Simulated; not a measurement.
Start of a relaxation of (Zn,Cd)O alloy cell Cd13Zn5O18 (wurtzite start), prepared with a machine-learned potential:

```
CELL_PARAMETERS angstrom
     10.71348     0.00014     0.00028
     -5.35662     9.27875    -0.00054
      0.00030    -0.00049    11.37416
ATOMIC_POSITIONS crystal
  Zn 0.11473 0.22770 0.00577
  Cd 0.11620 0.22747 0.49269
  Cd 0.11073 0.55217 0.00039
  Zn 0.10899 0.55509 0.49392
  Cd 0.11894 0.89626 0.99801
  Cd 0.11295 0.88840 0.49564
  Zn 0.44665 0.21834 0.00399
  Zn 0.45088 0.22324 0.49351
  Cd 0.44130 0.55295 0.00650
  Cd 0.44238 0.55183 0.48857
  Zn 0.45139 0.89827 0.00795
  Cd 0.44616 0.89444 0.49003
  Zn 0.77090 0.21837 0.00441
  Cd 0.77203 0.22513 0.49290
  Cd 0.77300 0.54661 0.99763
  Zn 0.77702 0.54974 0.49896
  Cd 0.77531 0.89402 0.00163
  Cd 0.77440 0.88597 0.49307
  Cd 0.22986 0.11989 0.24491
  Cd 0.22921 0.11740 0.75373
  Zn 0.22316 0.44805 0.24956
  Cd 0.22076 0.44454 0.74807
  Cd 0.23102 0.77699 0.24680
  Cd 0.22431 0.77504 0.75011
  Zn 0.55464 0.10996 0.23979
  Cd 0.55331 0.11214 0.75750
  Cd 0.54994 0.43907 0.25189
  Cd 0.55266 0.43857 0.74564
  Zn 0.54956 0.77891 0.24505
  Cd 0.55267 0.77828 0.75308
  Cd 0.88831 0.11449 0.23877
  Cd 0.89041 0.11488 0.75823
  Cd 0.88893 0.43981 0.25232
  Cd 0.88983 0.44349 0.74537
  Cd 0.88406 0.77550 0.25152
  Cd 0.88700 0.77492 0.74456
  O  0.12263 0.24287 0.18379
  O  0.11020 0.22000 0.68718
  O  0.11837 0.54603 0.19346
  O  0.11168 0.55511 0.67212
  O  0.11224 0.88936 0.19384
  O  0.11494 0.89178 0.69300
  O  0.45473 0.21453 0.17870
  O  0.44544 0.21858 0.66986
  O  0.43535 0.56277 0.20328
  O  0.44491 0.55599 0.68565
  O  0.46179 0.89904 0.18631
  O  0.44619 0.89244 0.68439
  O  0.75965 0.21468 0.18052
  O  0.77399 0.21835 0.68769
  O  0.77497 0.55131 0.19035
  O  0.77608 0.55246 0.67624
  O  0.75767 0.87934 0.19692
  O  0.77654 0.89162 0.69063
  O  0.24316 0.12163 0.44115
  O  0.23327 0.13158 0.95406
  O  0.21276 0.45357 0.42747
  O  0.21509 0.42755 0.94330
  O  0.21409 0.76054 0.44224
  O  0.24410 0.78783 0.94975
  O  0.54723 0.12052 0.41918
  O  0.55491 0.11072 0.95524
  O  0.56530 0.43529 0.44830
  O  0.54201 0.42281 0.94415
  O  0.55216 0.77674 0.42100
  O  0.54368 0.78583 0.94981
  O  0.88858 0.11289 0.43445
  O  0.89883 0.13047 0.95881
  O  0.89717 0.46074 0.44866
  O  0.87926 0.42233 0.94336
  O  0.87916 0.75710 0.44818
  O  0.88828 0.77764 0.94249
```

Level of theory: PBE (plane waves to 420 eV, PAW). Spin–orbit coupling is left out. Its k-point mesh 2×2×2, Fermi–Dirac width 0.01 eV.

Held fixed: nothing of the cell; free forces relaxed under 0.03 eV/Å.

Task: What does it relax into, and how much energy is released?

Result: The energy falls by 0.105 eV, and the end has space group P1.

```
CELL_PARAMETERS angstrom
     10.64767     0.00074     0.00675
     -5.32319     9.23594    -0.01079
      0.00716    -0.00909    11.34049
ATOMIC_POSITIONS crystal
  Zn 0.11716 0.22935 0.00617
  Cd 0.11485 0.22742 0.49301
  Cd 0.10967 0.55013 0.99862
  Zn 0.10883 0.55659 0.49394
  Cd 0.11643 0.89490 0.99858
  Cd 0.11388 0.89070 0.49821
  Zn 0.44646 0.21814 0.00314
  Zn 0.45094 0.22371 0.49350
  Cd 0.44098 0.55134 0.00736
  Cd 0.44323 0.55417 0.48597
  Zn 0.45062 0.89682 0.00825
  Cd 0.44427 0.89600 0.48858
  Zn 0.77148 0.21883 0.00462
  Cd 0.77190 0.22340 0.49203
  Cd 0.77245 0.54476 0.99565
  Zn 0.77727 0.55035 0.49974
  Cd 0.77487 0.89066 0.00060
  Cd 0.77352 0.88841 0.49663
  Cd 0.22996 0.12005 0.24455
  Cd 0.23097 0.11892 0.75596
  Zn 0.22255 0.44962 0.25078
  Cd 0.22202 0.44473 0.74593
  Cd 0.22967 0.77710 0.24498
  Cd 0.22590 0.77530 0.75170
  Zn 0.55490 0.11035 0.23970
  Cd 0.55410 0.11157 0.75862
  Cd 0.55011 0.43869 0.25148
  Cd 0.55233 0.43792 0.74353
  Zn 0.55061 0.78018 0.24546
  Cd 0.55141 0.77762 0.75368
  Cd 0.88915 0.11415 0.23500
  Cd 0.89206 0.11556 0.76372
  Cd 0.88847 0.44000 0.25315
  Cd 0.89063 0.44196 0.74257
  Cd 0.88236 0.77420 0.25529
  Cd 0.88697 0.77452 0.74264
  O  0.12471 0.24507 0.18455
  O  0.10993 0.21902 0.68743
  O  0.11651 0.54627 0.19284
  O  0.11327 0.55670 0.67213
  O  0.10973 0.88925 0.19503
  O  0.11658 0.89298 0.69525
  O  0.45510 0.21485 0.17844
  O  0.44610 0.21685 0.67011
  O  0.43586 0.56339 0.20545
  O  0.44630 0.55701 0.68251
  O  0.46172 0.89944 0.18689
  O  0.44705 0.89318 0.68273
  O  0.75998 0.21592 0.18120
  O  0.77441 0.21541 0.68652
  O  0.77516 0.55154 0.18938
  O  0.77608 0.55127 0.67679
  O  0.75823 0.87798 0.19602
  O  0.77705 0.89344 0.69309
  O  0.24271 0.12246 0.44116
  O  0.23283 0.13120 0.95525
  O  0.21111 0.45399 0.42844
  O  0.21608 0.42812 0.94067
  O  0.21262 0.76138 0.44067
  O  0.24260 0.78616 0.95065
  O  0.54744 0.12151 0.41830
  O  0.55494 0.10949 0.95558
  O  0.56579 0.43590 0.44866
  O  0.54105 0.42199 0.94187
  O  0.55283 0.77952 0.42149
  O  0.54257 0.78322 0.94982
  O  0.88902 0.11269 0.43087
  O  0.89983 0.12957 0.96289
  O  0.89645 0.46000 0.44973
  O  0.87930 0.42107 0.94027
  O  0.87884 0.75916 0.45182
  O  0.88728 0.77482 0.94014
```
